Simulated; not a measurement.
The structure below was relaxed with plane-wave PAW DFT at the PBEsol level (unnamed code 420 eV), no spin-orbit coupling.

```yaml
crystal:
  lattice:
    - [2.18726, 1.26282, 6.53290]
    - [-2.18726, 1.26282, 6.53290]
    - [0.00000, -2.52564, 6.53290]
  atoms:
    - { symbol: B, position: [0.41601, 0.41601, 0.41601] }
    - { symbol: B, position: [0.08399, 0.08399, 0.08399] }
    - { symbol: B, position: [0.58399, 0.58399, 0.58399] }
    - { symbol: B, position: [0.91601, 0.91601, 0.91601] }
    - { symbol: O, position: [0.62828, 0.87172, 0.25000] }
    - { symbol: O, position: [0.25000, 0.62828, 0.87172] }
    - { symbol: O, position: [0.87172, 0.25000, 0.62828] }
    - { symbol: O, position: [0.37172, 0.12828, 0.75000] }
    - { symbol: O, position: [0.75000, 0.37172, 0.12828] }
    - { symbol: O, position: [0.12828, 0.75000, 0.37172] }
```

Q: Find the space group and the Wyckoff positions.

A: Space group R-3c, hexagonal axes (No. 167); a = b = 4.3745 Å, c = 19.5987 Å, α = β = 90.00°, γ = 120.00°

| atom | site | symmetry | x | y | z |
|---|---|---|---|---|---|
| B | 12c | 3. | 0.0000 | 0.0000 | 0.0840 |
| O | 18e | .2 | 0.3783 | 0.3783 | 0.2500 |

Q: Describe the coordination.

A: The crystal has 30 atoms in its conventional cell. Cell: a = b = 4.375 Å, c = 19.599 Å, α = β = 90.00°, γ = 120.00°. B sees 3 O at 1.371 Å (trigonal planar). O sees 2 B at 1.371 Å (bent). (Neighbours: up to the widest gap in distance over summed covalent radii, below 1.35, at either atom.)

Semilocal Kohn–Sham gaps tend to fall short of experiment. Swap products start from the parent's structure and symmetry; they can be hypothetical, and stability was not tested.
